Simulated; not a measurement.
Response to strain in SrCl2

The reference is SrCl2 in the fluorite structure (space group Fm-3m, No. 225; a = 7.0410 Å).

Strains are applied to the cell and any free atomic positions relax.

The values are results of PBE (PAW, no SOC), not measurements.

Notes on the quantities. energy relative to the base: free energy F.

```json
[
 {"isotropic strain (%)": "-3", "energy relative to the base (meV/atom)": "27.6"},
 {"isotropic strain (%)": "-2.5", "energy relative to the base (meV/atom)": "18.8"},
 {"isotropic strain (%)": "-1.5", "energy relative to the base (meV/atom)": "6.5"},
 {"isotropic strain (%)": "0", "energy relative to the base (meV/atom)": "0.0"},
 {"isotropic strain (%)": "1", "energy relative to the base (meV/atom)": "2.6"},
 {"isotropic strain (%)": "1.5", "energy relative to the base (meV/atom)": "5.9"},
 {"isotropic strain (%)": "2", "energy relative to the base (meV/atom)": "?"},
 {"isotropic strain (%)": "2.5", "energy relative to the base (meV/atom)": "15.7"},
 {"isotropic strain (%)": "3", "energy relative to the base (meV/atom)": "22.3"}
]
```

Question: Fit ΔE = Aε² + Bε³ (ε in %) to the rows shown and predict the withheld row.

Answer: Least squares on the printed values gives A = 2.77 and B = -0.098 meV/atom (largest residual 0.1 meV/atom); this predicts 10.3 meV/atom, and the run gives 10.2 meV/atom, in agreement.

Stability against distortions was not tested.
